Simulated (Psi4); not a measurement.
Psi4 1.11, BP86/def2-svp: Ga(H)(OH)2(NH3) (N.[OH][GaH][OH]), 10 atoms. The geometry is a generated start, not checked to be a minimum at this level.

```yaml
task: energy
method: bp86
basis: def2-svp
memory: 3 GB
maxiter: 100
keys_of_the_molecule_block: symmetry c1
scf_type: df (default)
guess: auto, which took SAD (default)
scf_initial_accelerator: adiis (default)
e_convergence: 1e-06 (default)
d_convergence: 1e-06 (default)
dft_radial_points: 75 (default)
dft_spherical_points: 302 (default)
basis_functions: 104
grid_points: 216442
```

```xyz
10

Ga    -0.4036     0.0067     0.7021
H     -1.5638    -0.8849     1.1085
O      1.2093    -0.3777     1.2653
H      1.5945    -0.1700     2.1109
O     -0.6612     1.7103     0.3974
H     -1.4553     2.2334     0.4184
N      0.1833    -0.5828    -1.2786
H     -0.4382    -0.4936    -2.0758
H      0.5817    -1.5197    -1.2621
H      0.9533     0.0783    -1.3862
```

One run each on 2 threads. Values of diis_max_vecs tried: 3, 6, 10 (default), 20.

Task: Predict the course of the SCF iterations along this series.

Result: Fewest SCF iterations, within one of each other: 6 with 12, 10 (default) with 11, 20 with 11. The count rises to 19 at 3. All converge to one solution.

```csv
diis_max_vecs,SCF iterations,end
3,19,same solution
6,12,same solution
10 (default),11,same solution
20,11,same solution
```
